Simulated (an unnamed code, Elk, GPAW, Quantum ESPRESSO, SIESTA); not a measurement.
## Code comparison for NiO (P1, 4 atoms in the cell)

Self-consistent single point, at a second geometry (lattice scaled by 0.98). First geometry:

```
CELL_PARAMETERS angstrom
      4.18000     2.09000     2.09000
      2.09000     4.18000     2.09000
      2.09000     2.09000     4.18000
ATOMIC_POSITIONS crystal
  Ni 0.00175 0.98130 0.00996
  Ni 0.51217 0.50924 0.47673
  O  0.23275 0.25026 0.26803
  O  0.75333 0.75919 0.74528
```
Moments meant for the start (each program seeds them in its own way; μB, in the order of the atoms Ni Ni O O): 2.0 -2.0 0.0 0.0.

Shared settings, as the unnamed code writes them: kpoints.mp_grid.grid = 5 5 5; scf.occupations.method = fermi_dirac; scf.occupations.width = 0.05 eV. Potentials and cutoffs stand in the table.

| code | model | ΔF from the first geometry (meV/atom) | pressure (GPa) | largest force (eV/Å) | gap on the mesh (eV) | cutoff |
|---|---|---|---|---|---|---|
| GPAW | PBE, GPAW PAW datasets PBE (gpaw-data 1.0.1) | 46.6 | – | 0.686 | 0.865 | 950 eV |
| SIESTA | GGA PBE, numerical atomic orbitals DZP, PseudoDojo PBE standard norm-conserving potentials (rewritten from UPF to PSML) | 10.9 | 11.10 | 0.702 | 0.878 | grid 400 Ry |
| Quantum ESPRESSO | PBE, PSlibrary PAW (PBE) pseudopotentials | 34.0 | 17.35 | 0.631 | 0.866 | 55 Ry |
| Elk | PBE, all-electron FP-LAPW, Elk's shipped species files, APW+lo basis with extra local orbitals | – | – | – | 0.816 | rgkmax 7.5 |
| unnamed code | PBE, PAW files | 31.3 | 16.25 | 0.613 | – | default |

Size of the force on each atom (eV/Å): Sizes of forces hide their directions.

```
code                Ni1    Ni2     O3     O4
----------------  -----  -----  -----  -----
GPAW              0.686  0.676  0.542  0.543
SIESTA            0.702  0.697  0.558  0.525
Quantum ESPRESSO  0.631  0.621  0.493  0.499
unnamed           0.613  0.603  0.477  0.484
```

A dash marks a value that a program does not give, or that is left out as unsure.

No gap is tabulated for the unnamed code: it is not read from that output, or partly filled or unconverged empty levels leave it unsure.

Gaps are read on the mesh.

On the unnamed code's run: the magnetic order is the one reached from the typed start; others were not searched systematically.

The spread over the programs that give each value: ΔF from the first geometry within 35.7 meV/atom; pressure within 6.25 GPa; largest force within 0.089 eV/Å; gap on the mesh within 0.062 eV.

SIESTA uses small atom-centred bases, whose incompleteness enters pressures, forces and empty levels differently from a plane-wave cutoff. Elk treats all electrons, but the usual bases taken here (sphere radii, linearisation, local orbitals, empty states) were not tested for convergence, so the values are no reference for the others. The unnamed code's pressure is given at a fixed set of plane waves, as the other plane-wave codes print theirs; with its correction for the finite basis it is 16.77 GPa (the shift of 0.52 GPa shows how far the cutoff is from converged). The pressure of GPAW is left out: its cutoff lies under the one at which its stress was checked. In the pressure, SIESTA (by 5.69) lies more than 1 GPa from the median of the plane-wave programs.

The shared mesh is coarse (it stands for a supercell whose shortest vector is 14 Å), so the values are not converged in it.

The starting cell has typed, rounded lattice constants, without a prior relaxation at this level. Its atoms were displaced at random from the sites of space group no. 225. For this run, on top of that: lattice scaled by 0.98.

Keys are those of the unnamed code.
